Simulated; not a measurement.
Base system: SrCl2 in the fluorite structure (space group Fm-3m, No. 225; a = 6.908 Å). Axes: x, y, z lie along the cube axes.

Structures relaxed with PBEsol, no SOC.

Base:

Simulated powder pattern, Co Kα, λ = 1.79026 Å (kinematic, ideal powder, no thermal factors, no anomalous dispersion; the 8 strongest lines at most, above 2 %, up to 2θ = 90°):

| 2θ (°) | I/Imax (%) | hkl |
|---|---|---|
| 25.94 | 77 | (111) |
| 43.00 | 100 | (220) |
| 50.91 | 38 | (311) |
| 62.44 | 16 | (400) |
| 68.78 | 16 | (331) |
| 78.81 | 32 | (422) |
| 84.65 | 12 | (511) |

After one change:

Simulated powder pattern, Co Kα, λ = 1.79026 Å (kinematic, ideal powder, no thermal factors, no anomalous dispersion; the 8 strongest lines at most, above 2 %, up to 2θ = 90°):

| 2θ (°) | I/Imax (%) |
|---|---|
| 26.07 | 100 |
| 43.00 | 44 |
| 43.35 | 85 |
| 50.98 | 33 |
| 51.59 | 16 |
| 62.44 | 14 |
| 79.05 | 28 |
| 79.77 | 14 |

Q: What was done to the base?
A) uniaxial strain ε_zz = +0.50 %
B) uniaxial strain ε_zz = +3.00 %
C) uniaxial strain ε_zz = +1.00 %
D) uniaxial strain ε_zz = −1.50 %

A: D, uniaxial strain ε_zz = −1.50 %. Its volume per atom is 27.06 Å³ against 27.47 Å³, and its space group is I4/mmm (No. 139).

Stability against distortions was not tested.
